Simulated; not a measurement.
Take CdS in the wurtzite structure (space group P6_3mc, No. 186; a = 4.196 Å, c = 6.830 Å) as the base.

Perturbation: a negative pressure, −2 GPa.

Levels (PAW): PBE (420 eV, without spin-orbit coupling); r2SCAN (500 eV, scalar-relativistic without spin-orbit coupling); HSE06 (420 eV, no SOC); PBE+SOC (420 eV, with spin-orbit coupling).

One geometry, relaxed with PBE, under each level:

Notes on the quantities. electron mass: principal values.

The valence-band top lists the three highest levels at Γ (Kramers pairs under SOC), from the VBM.

```csv
level,band gap,lowest conduction level above the VBM at special points,valence-band top at Γ,electron mass,pressure
PBE,1.01 eV,Γ 1.01 eV; A 2.66 eV; L 3.41 eV; M 3.51 eV,"0.00, 0.00, -0.03 eV","0.11, 0.12, 0.12 mₑ (at Γ)",-2.00 GPa
r2SCAN,1.46 eV,Γ 1.46 eV; A 3.10 eV; L 3.82 eV; M 3.98 eV,–,"0.14, 0.15, 0.15 mₑ (at Γ)",-3.44 GPa
HSE06,2.01 eV,Γ 2.01 eV; A 3.70 eV; L 4.44 eV,–,–,–
PBE+SOC,1.00 eV,Γ 1.00 eV; A 2.64 eV; L 3.39 eV; M 3.49 eV,"0.00, -0.01, -0.07 eV","0.11, 0.12, 0.12 mₑ (at Γ)",-2.05 GPa
```

Single points use the geometry relaxed with PBE. Their cutoffs differ, which shifts pressures a little. Differences between runs with and without spin-orbit coupling are approximate. Load acts through the strain it causes; cell and atoms are relaxed under it. Masses are band curvatures over ±0.01 Å⁻¹ around the edge. Stability against distortions to lower symmetry was not tested.
